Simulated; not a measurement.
Diamond-structure Si (symmetry lowered to Imma by the stress, not the high-pressure Imma phase), the program with r2SCAN with spin-orbit coupling, rigid bands: Condition of this run: uniaxial stress along [110] of 5.4 GPa (compression positive) (the target of the relaxation). band gap 0.36 eV, N_c = 2.04e19 cm⁻³ and N_v = 7.03e18 cm⁻³ at 300 K, conductivity masses along x (a = (-0.05, 2.68, 2.75) Å; b = (2.68, -0.05, 2.75) Å; c = (2.63, 2.63, 0.00) Å) of 0.333 mₑ (electrons) and 0.227 mₑ (holes). Take k_BT = 0.02585 eV.

Q: Find the intrinsic carrier density and the intrinsic Fermi level.

A: n_i = √(N_c N_v) exp(−E_g/2k_BT) = 1.20e19 × exp(−6.96) = 1.1e16 cm⁻³. The level lies (k_BT/2) ln(N_v/N_c) = -14 meV from mid-gap (positive towards the conduction band). Each 0.1 eV added to the gap lowers n_i by a factor of 6.9.

Q: What thermal injection velocity √(2k_BT/πm) limits a ballistic channel along the direction named?

A: 9.32e6 cm/s for electrons and 1.13e7 cm/s for holes, a ratio of √(m_h/m_e) = 0.826, for dilute carriers.

Q: What built-in voltage has an abrupt junction with N_A = 1e17 and N_D = 1e17 cm⁻³, all dopants ionised?

A: V_bi = E_g/e − (k_BT/e) ln(N_c N_v/(N_A N_D)) = 0.36 − 0.02585 × 9.57 = 0.11 V. It follows the computed gap one for one.

Rigid, parabolic bands with the computed gap; masses take one relaxation time for all states. Geometry: cell and atoms relaxed with PBEsol.
